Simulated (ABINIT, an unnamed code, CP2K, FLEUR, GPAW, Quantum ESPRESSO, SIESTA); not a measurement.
## One structure in several programs: a sheet of TiS2 (3 atoms in the cell)

Self-consistent single point.

```
CELL_PARAMETERS angstrom
      3.42375     0.00000     0.00000
     -1.71187     2.96505     0.00000
      0.00000     0.00000    16.78371
ATOMIC_POSITIONS crystal
  Ti 0.99754 0.99573 0.50225
  S  0.33380 0.66061 0.58227
  S  0.66866 0.34366 0.41548
```

All programs got the same cell, k-point mesh and kind of occupations (in the unnamed code's words: kpoints.mp_grid.grid = 8 8 1; scf.occupations.method = gaussian; scf.occupations.width = 0.136 eV); potentials, basis and cutoffs are each program's usual ones.

```csv
code,model,largest force (eV/Å),k-points,cutoff
SIESTA,"GGA PBE, numerical atomic orbitals DZP, PseudoDojo PBE standard norm-conserving potentials (rewritten from UPF to PSML)",0.747,37,grid 350 Ry
FLEUR,"PBE, all-electron FLAPW (FLEUR, film geometry), scalar-relativistic valence",0.782,34,Kmax 4.1 1/bohr
unnamed code,"PBE, PAW files",0.771,34,420 eV
ABINIT,"PBE, norm-conserving pseudopotentials (PseudoDojo nc-sr-05 PBE standard)",0.775,34,1143 eV
GPAW,"PBE, GPAW PAW datasets PBE (gpaw-data 1.0.1)",0.779,34,850 eV
CP2K,"PBE, GPW, DZVP-MOLOPT-SR-GTH basis, GTH-PBE potentials (GTH_POTENTIALS)",0.789,34,grid 600 Ry
Quantum ESPRESSO,"PBE, PseudoDojo standard norm-conserving (PBE) pseudopotentials",0.775,34,85 Ry
```

Size of the force on each atom (eV/Å):

| code | Ti1 | S2 | S3 |
|---|---|---|---|
| SIESTA | 0.747 | 0.664 | 0.185 |
| FLEUR | 0.782 | 0.596 | 0.269 |
| unnamed code | 0.771 | 0.630 | 0.226 |
| ABINIT | 0.775 | 0.630 | 0.230 |
| GPAW | 0.779 | 0.670 | 0.204 |
| CP2K | 0.789 | 0.636 | 0.236 |
| Quantum ESPRESSO | 0.775 | 0.630 | 0.230 |

The spread over the programs that give each value: largest force within 0.042 eV/Å.

The starting cell was generated: these elements placed on a structure prototype, without a prior relaxation; it need not be a known phase or ordering of this composition. Its atoms were displaced at random. On the unnamed code's run: Spin polarisation is off, so a magnetic state, if there is one, cannot be reached.

Why do the programs differ, and what cannot be compared?

Differences of this kind can come from the potentials, where these differ, and from what each basis and cutoff leave unconverged. The zero of total energies and Fermi levels follows the potentials and each program's conventions, so they are not compared here. SIESTA and CP2K use small atom-centred bases, whose incompleteness enters pressures, forces and empty levels differently from a plane-wave cutoff. FLEUR treats all electrons, but the usual bases taken here (sphere radii, linearisation, local orbitals, empty states) were not tested for convergence, so the values are no reference for the others. The programs reduce the same mesh by symmetry to different extents, which changes the work and not the result.

The unnamed code is a first-principles code.

Keys are those of the unnamed code.
